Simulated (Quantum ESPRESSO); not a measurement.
## Input and output of a self-consistent single point for FeCo (Pm-3m, 2 atoms in the cell) (Quantum ESPRESSO)

Computed with PBE, PSlibrary PAW (PBE) pseudopotentials (plane waves; Quantum ESPRESSO).

The input file:

```fortran
&CONTROL
  calculation = 'scf'
  prefix = 'feco'
  outdir = './tmp'
  pseudo_dir = './'
  tprnfor = .true.
  tstress = .true.
/
&SYSTEM
  ibrav = 0
  nat = 2
  ntyp = 2
  ecutwfc = 55
  ecutrho = 330
  occupations = 'smearing'
  smearing = 'gaussian'
  degauss = 0.0073499
  nspin = 2
  starting_magnetization(1) = 0.500
  starting_magnetization(2) = 0.333
/
&ELECTRONS
  conv_thr = 1.0d-9
  mixing_beta = 0.4
/
ATOMIC_SPECIES
Fe    55.8450  Fe.pbe-n-kjpaw_psl.1.0.0.UPF
Co    58.9332  Co.pbe-n-kjpaw_psl.1.0.0.UPF
CELL_PARAMETERS {bohr}
   5.391813822     0.000000000     0.000000000
   0.000000000     5.391813822     0.000000000
   0.000000000     0.000000000     5.391813822
ATOMIC_POSITIONS {crystal}
Fe    0.000000000    0.000000000    0.000000000
Co    0.500000000    0.500000000    0.500000000
K_POINTS {automatic}
7 7 7  0 0 0
```

Output, abridged:

```
     file Fe.pbe-n-kjpaw_psl.1.0.0.UPF: wavefunction(s)  4S 4P 3D renormalized
     file Co.pbe-n-kjpaw_psl.1.0.0.UPF: wavefunction(s)  4S 3D renormalized
     Message from routine setup:
     using ibrav=0 with symmetry is DISCOURAGED, use correct ibrav instead
     G-vector sticks info
     --------------------
     sticks:   dense  smooth     PW     G-vecs:    dense   smooth      PW
     Sum         761     509    161                15895     8709    1503

     bravais-lattice index     =            0
     lattice parameter (alat)  =       5.3918  a.u.
     unit-cell volume          =     156.7490 (a.u.)^3
     number of atoms/cell      =            2
     number of atomic types    =            2
     number of electrons       =        17.00
     number of Kohn-Sham states=           13
     kinetic-energy cutoff     =      55.0000  Ry
     charge density cutoff     =     330.0000  Ry
     scf convergence threshold =      1.0E-09
     mixing beta               =       0.4000
     number of iterations used =            8  plain     mixing
     Exchange-correlation= SLA  PW   PBX  PBC
                           (   1   4   3   4   0   0   0)

     crystal axes: (cart. coord. in units of alat)
               a(1) = (   1.000000   0.000000   0.000000 )
               a(2) = (   0.000000   1.000000   0.000000 )
               a(3) = (   0.000000   0.000000   1.000000 )

     reciprocal axes: (cart. coord. in units 2 pi/alat)
               b(1) = (  1.000000  0.000000  0.000000 )
               b(2) = (  0.000000  1.000000  0.000000 )
               b(3) = (  0.000000  0.000000  1.000000 )

     ./Fe.pbe-n-kjpaw_psl.1.0.0.UPF
     Pseudo is Projector augmented-wave + core cor, Zval =  8.0
     Shape of augmentation charge: PSQ
     Using radial grid of 1191 points,  6 beta functions with:
     Q(r) pseudized with 0 coefficients

     ./Co.pbe-n-kjpaw_psl.1.0.0.UPF
     Pseudo is Projector augmented-wave + core cor, Zval =  9.0
     Shape of augmentation charge: PSQ
     Using radial grid of 1193 points,  6 beta functions with:
     Q(r) pseudized with 0 coefficients

     atomic species   valence    mass     pseudopotential
     Fe                8.00    55.84500     Fe( 1.00)
     Co                9.00    58.93320     Co( 1.00)

     Starting magnetic structure
     atomic species   magnetization
     Fe              0.500
     Co              0.333

     48 Sym. Ops., with inversion, found

   Cartesian axes

     site n.     atom                  positions (alat units)
         1        Fe     tau(   1) = (   0.0000000   0.0000000   0.0000000  )
         2        Co     tau(   2) = (   0.5000000   0.5000000   0.5000000  )

     number of k points=    20  Gaussian smearing, width (Ry)=  0.0073
                       cart. coord. in units 2pi/alat
        k(    1) = (   0.0000000   0.0000000   0.0000000), wk =   0.0029155
        k(    2) = (   0.0000000   0.0000000   0.1428571), wk =   0.0174927
        k(    3) = (   0.0000000   0.0000000   0.2857143), wk =   0.0174927
   [... 17 lines left out ...]

     Dense  grid:    15895 G-vectors     FFT dimensions: (  32,  32,  32)

     Smooth grid:     8709 G-vectors     FFT dimensions: (  25,  25,  25)

     Initial potential from superposition of free atoms

     starting charge      16.9992, renormalised to      17.0000

     Self-consistent Calculation

     iteration #  1     ecut=    55.00 Ry     beta= 0.40
     Davidson diagonalization with overlap
     ethr =  1.00E-02,  avg # of iterations =  2.2

     total energy              =    -303.06805149 Ry
     estimated scf accuracy    <       1.33989573 Ry

     total magnetization       =     4.63 Bohr mag/cell
     absolute magnetization    =     4.63 Bohr mag/cell

     iteration #  2     ecut=    55.00 Ry     beta= 0.40
     Davidson diagonalization with overlap
     ethr =  7.88E-03,  avg # of iterations =  2.2

     total energy              =    -302.84956963 Ry
     estimated scf accuracy    <      23.14170334 Ry

     total magnetization       =     1.91 Bohr mag/cell
     absolute magnetization    =     1.91 Bohr mag/cell

     iteration #  3     ecut=    55.00 Ry     beta= 0.40
     Davidson diagonalization with overlap
     ethr =  7.88E-03,  avg # of iterations =  2.0

     total energy              =    -303.77298539 Ry
     estimated scf accuracy    <       0.26632583 Ry

     total magnetization       =     4.58 Bohr mag/cell
     absolute magnetization    =     4.60 Bohr mag/cell

   [... 11 blocks of this kind left out ...]

     iteration # 15     ecut=    55.00 Ry     beta= 0.40
     Davidson diagonalization with overlap
     ethr =  2.91E-11,  avg # of iterations =  3.1

     total energy              =    -303.83257769 Ry
     estimated scf accuracy    <          5.6E-09 Ry

     total magnetization       =     4.54 Bohr mag/cell
     absolute magnetization    =     4.83 Bohr mag/cell

     iteration # 16     ecut=    55.00 Ry     beta= 0.40
     Davidson diagonalization with overlap
     ethr =  2.91E-11,  avg # of iterations =  1.1

     Magnetic moment per site  (integrated on atomic sphere of radius R)
     atom   1 (R=0.357)  charge=  6.3929  magn=  2.8092
     atom   2 (R=0.357)  charge=  7.5548  magn=  1.8445

     End of self-consistent calculation

 ------ SPIN UP ------------

          k = 0.0000 0.0000 0.0000 (  1045 PWs)   bands (ev):

     4.2522   7.9555   7.9555  10.2462  10.2462  10.2462  11.3371  11.3371
    12.4351  12.4351  12.4351  22.2725  22.2725

          k = 0.0000 0.0000 0.1429 (  1073 PWs)   bands (ev):

     4.6593   8.1136   8.1201  10.2467  10.2467  10.3508  11.1727  11.4017
    12.1410  12.1410  12.3237  19.8572  23.0006

   [... 18 blocks of this kind left out ...]

 ------ SPIN DOWN ----------

          k = 0.0000 0.0000 0.0000 (  1045 PWs)   bands (ev):

     4.3790   9.8440   9.8440  12.1952  12.1952  12.1952  14.1652  14.1652
    14.8735  14.8735  14.8735  22.5229  22.5229

          k = 0.0000 0.0000 0.1429 (  1073 PWs)   bands (ev):

     4.7875   9.9536  10.0424  12.1742  12.1742  12.3019  13.9498  14.2440
    14.4842  14.4842  14.7568  20.4607  23.3575

   [... 18 blocks of this kind left out ...]

     the Fermi energy is    13.3502 ev

!    total energy              =    -303.83257769 Ry
     estimated scf accuracy    <          3.6E-11 Ry
     smearing contrib. (-TS)   =      -0.00046464 Ry
     internal energy E=F+TS    =    -303.83211304 Ry

     The total energy is F=E-TS. E is the sum of the following terms:
     one-electron contribution =       2.59833514 Ry
     hartree contribution      =      22.31861265 Ry
     xc contribution           =     -63.53696992 Ry
     ewald contribution        =     -97.71978996 Ry
     one-center paw contrib.   =    -167.49230095 Ry

     total magnetization       =     4.54 Bohr mag/cell
     absolute magnetization    =     4.83 Bohr mag/cell

     convergence has been achieved in  16 iterations

     Forces acting on atoms (cartesian axes, Ry/au):

     atom    1 type  1   force =     0.00000000    0.00000000    0.00000000
     atom    2 type  2   force =     0.00000000    0.00000000    0.00000000

     Total force =     0.000000     Total SCF correction =     0.000000

          total   stress  (Ry/bohr**3)                   (kbar)     P=      -19.13
  -0.00013002   0.00000000   0.00000000          -19.13        0.00        0.00
   0.00000000  -0.00013002   0.00000000            0.00      -19.13        0.00
   0.00000000   0.00000000  -0.00013002            0.00        0.00      -19.13

   JOB DONE.
```

The run converged in 16 iterations.

The starting cell comes from a database of computed structures (which also holds hypothetical and non-ambient phases and stackings), without a prior relaxation at this level. Its lattice was rescaled by up to half a per cent. The magnetic order is the one reached from the typed start; others were not searched systematically.

Cost on one core of a shared machine: roughly 30 s.
